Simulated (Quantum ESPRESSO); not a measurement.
## Input and output of a self-consistent single point for LuNi₄Sn (F-43m, 6 atoms in the cell) (Quantum ESPRESSO)

Computed with LDA (PZ), PSlibrary ultrasoft (LDA) pseudopotentials (plane waves; Quantum ESPRESSO 7.5).

Input as run:

```fortran
&CONTROL
    calculation = 'scf',
    prefix = 'run',
    outdir = './out',
    pseudo_dir = './',
    tprnfor = .true.,
    tstress = .true.,
/
&SYSTEM
    ibrav = 2,
    A = 6.9643740000,
    nat = 6,
    ntyp = 3,
    ecutwfc = 55,
    ecutrho = 440,
    occupations = 'smearing',
    smearing = 'gauss',
    degauss = 0.0099958,
/
&ELECTRONS
    conv_thr = 1.0e-11,
    mixing_beta = 0.7,
/
ATOMIC_SPECIES
Lu   174.9668  Lu.pz-spdn-rrkjus_psl.1.0.0.UPF
Ni    58.6934  Ni.pz-n-rrkjus_psl.1.0.0.UPF
Sn   118.7100  Sn.pz-dn-rrkjus_psl.1.0.0.UPF
ATOMIC_POSITIONS {angstrom}
Lu    0.0000000000    0.0000000000    0.0000000000
Ni   -4.3512712315    4.3512712315    4.3512712315
Ni   -2.6131027685    4.3512712315    2.6131027685
Ni   -2.6131027685    2.6131027685    4.3512712315
Ni   -4.3512712315    2.6131027685    2.6131027685
Sn   -1.7410935000    1.7410935000    1.7410935000
K_POINTS {automatic}
6 6 6  0 0 0
```

Output (repeated stretches shortened):

```
     file Lu.pz-spdn-rrkjus_psl.1.0.0.UPF: wavefunction(s)  5P renormalized
     file Ni.pz-n-rrkjus_psl.1.0.0.UPF: wavefunction(s)  3D renormalized
     file Sn.pz-dn-rrkjus_psl.1.0.0.UPF: wavefunction(s)  5S 4D renormalized
     G-vector sticks info
     --------------------
     sticks:   dense  smooth     PW     G-vecs:    dense   smooth      PW
     Sum        2623    1303    379                88515    31283    4957

     bravais-lattice index     =            2
     lattice parameter (alat)  =      13.1608  a.u.
     unit-cell volume          =     569.8793 (a.u.)^3
     number of atoms/cell      =            6
     number of atomic types    =            3
     number of electrons       =        65.00
     number of Kohn-Sham states=           40
     kinetic-energy cutoff     =      55.0000  Ry
     charge density cutoff     =     440.0000  Ry
     scf convergence threshold =      1.0E-11
     mixing beta               =       0.7000
     number of iterations used =            8  plain     mixing
     Exchange-correlation= LDA
                           (   1   1   0   0   0   0   0)

     crystal axes: (cart. coord. in units of alat)
               a(1) = (  -0.500000   0.000000   0.500000 )
               a(2) = (   0.000000   0.500000   0.500000 )
               a(3) = (  -0.500000   0.500000   0.000000 )

     reciprocal axes: (cart. coord. in units 2 pi/alat)
               b(1) = ( -1.000000 -1.000000  1.000000 )
               b(2) = (  1.000000  1.000000  1.000000 )
               b(3) = ( -1.000000  1.000000 -1.000000 )

     ./Lu.pz-spdn-rrkjus_psl.1.0.0.UPF
     Pseudo is Ultrasoft + core correction, Zval = 11.0
     Using radial grid of 1271 points,  6 beta functions with:
     Q(r) pseudized with 0 coefficients

     ./Ni.pz-n-rrkjus_psl.1.0.0.UPF
     Pseudo is Ultrasoft + core correction, Zval = 10.0
     Using radial grid of 1195 points,  6 beta functions with:
     Q(r) pseudized with 0 coefficients

     ./Sn.pz-dn-rrkjus_psl.1.0.0.UPF
     Pseudo is Ultrasoft + core correction, Zval = 14.0
     Using radial grid of 1243 points,  6 beta functions with:
     Q(r) pseudized with 0 coefficients

     atomic species   valence    mass     pseudopotential
     Lu               11.00   174.96680     Lu( 1.00)
     Ni               10.00    58.69340     Ni( 1.00)
     Sn               14.00   118.71000     Sn( 1.00)

     24 Sym. Ops. (no inversion) found

   Cartesian axes

     site n.     atom                  positions (alat units)
         1        Lu     tau(   1) = (   0.0000000   0.0000000   0.0000000  )
         2        Ni     tau(   2) = (  -0.6247900   0.6247900   0.6247900  )
         3        Ni     tau(   3) = (  -0.3752100   0.6247900   0.3752100  )
         4        Ni     tau(   4) = (  -0.3752100   0.3752100   0.6247900  )
         5        Ni     tau(   5) = (  -0.6247900   0.3752100   0.3752100  )
         6        Sn     tau(   6) = (  -0.2500000   0.2500000   0.2500000  )

     number of k points=    16  Gaussian smearing, width (Ry)=  0.0100
                       cart. coord. in units 2pi/alat
        k(    1) = (   0.0000000   0.0000000   0.0000000), wk =   0.0092593
        k(    2) = (  -0.1666667   0.1666667  -0.1666667), wk =   0.0740741
        k(    3) = (  -0.3333333   0.3333333  -0.3333333), wk =   0.0740741
   [... 13 lines left out ...]

     Dense  grid:    88515 G-vectors     FFT dimensions: (  64,  64,  64)

     Smooth grid:    31283 G-vectors     FFT dimensions: (  45,  45,  45)

     Initial potential from superposition of free atoms

     starting charge      64.9841, renormalised to      65.0000

     Self-consistent Calculation

     iteration #  1     ecut=    55.00 Ry     beta= 0.70
     Davidson diagonalization with overlap
     ethr =  1.00E-02,  avg # of iterations =  2.0

     total energy              =    -687.10454806 Ry
     estimated scf accuracy    <       1.60264435 Ry

     iteration #  2     ecut=    55.00 Ry     beta= 0.70
     Davidson diagonalization with overlap
     ethr =  2.47E-03,  avg # of iterations =  5.8

     total energy              =    -683.64583382 Ry
     estimated scf accuracy    <      49.27446122 Ry

     iteration #  3     ecut=    55.00 Ry     beta= 0.70
     Davidson diagonalization with overlap
     ethr =  2.47E-03,  avg # of iterations =  4.4

     total energy              =    -688.23511291 Ry
     estimated scf accuracy    <       0.08886090 Ry

   [... 8 blocks of this kind left out ...]

     iteration # 12     ecut=    55.00 Ry     beta= 0.70
     Davidson diagonalization with overlap
     ethr =  1.48E-12,  avg # of iterations =  3.1

     total energy              =    -688.28155212 Ry
     estimated scf accuracy    <          1.9E-11 Ry

     iteration # 13     ecut=    55.00 Ry     beta= 0.70
     Davidson diagonalization with overlap
     ethr =  1.00E-13,  avg # of iterations =  5.0

     End of self-consistent calculation

          k = 0.0000 0.0000 0.0000 (  3839 PWs)   bands (ev):

   -41.3081 -12.1293 -12.1293 -12.1293  -7.3215  -7.3215  -7.3215  -7.3161
    -7.3161   3.7183   9.3731  10.1795  10.1795  10.1795  10.6076  10.6076
    10.6076  11.4172  11.4172  12.9042  12.9042  12.9042  13.0653  13.0653
    13.0653  13.1046  13.1046  13.2966  13.2966  13.2966  13.3712  14.1215
    14.1215  14.1215  14.7338  14.7338  15.6066  17.7960  17.7960  17.7960

          k =-0.1667 0.1667-0.1667 (  3894 PWs)   bands (ev):

   -41.3081 -12.1324 -12.1292 -12.1292  -7.3261  -7.3236  -7.3236  -7.3154
    -7.3154   3.9859   9.0054  10.0176  10.2147  10.2147  10.7171  10.7378
    10.7378  11.4683  11.4683  12.4463  12.5700  12.5700  12.8699  12.8699
    12.9176  13.0540  13.1227  13.1227  13.2894  13.2894  13.9861  13.9861
    14.0238  14.1214  15.2942  15.2942  15.5937  17.5736  17.7213  17.7213

   [... 14 blocks of this kind left out ...]

     the Fermi energy is    14.0333 ev

!    total energy              =    -688.28155212 Ry
     estimated scf accuracy    <          6.3E-12 Ry
     smearing contrib. (-TS)   =      -0.00363823 Ry
     internal energy E=F+TS    =    -688.27791389 Ry

     The total energy is F=E-TS. E is the sum of the following terms:
     one-electron contribution =    -100.66980202 Ry
     hartree contribution      =     128.34472962 Ry
     xc contribution           =    -267.57567451 Ry
     ewald contribution        =    -448.37716698 Ry

     convergence has been achieved in  13 iterations

     Forces acting on atoms (cartesian axes, Ry/au):

     atom    1 type  1   force =     0.00000000    0.00000000    0.00000000
     atom    2 type  2   force =    -0.00022868    0.00022868    0.00022868
     atom    3 type  2   force =     0.00022868    0.00022868   -0.00022868
     atom    4 type  2   force =     0.00022868   -0.00022868    0.00022868
     atom    5 type  2   force =    -0.00022868   -0.00022868   -0.00022868
     atom    6 type  3   force =     0.00000000    0.00000000   -0.00000000

     Total force =     0.000792     Total SCF correction =     0.000006

          total   stress  (Ry/bohr**3)                   (kbar)     P=     -107.75
  -0.00073248  -0.00000000   0.00000000         -107.75       -0.00        0.00
  -0.00000000  -0.00073248  -0.00000000           -0.00     -107.75       -0.00
   0.00000000  -0.00000000  -0.00073248            0.00       -0.00     -107.75

   JOB DONE.
```

The run converged in 13 iterations.

The starting cell comes from a database of computed structures (which also holds hypothetical and non-ambient phases and stackings), without a prior relaxation at this level. Its lattice was rescaled by a random factor within 2.5 % of one. Spin polarisation is off. With a pressure of about -11 GPa the cell is away from its equilibrium volume at this level.

Cost on one core of a shared machine: roughly 70 s.
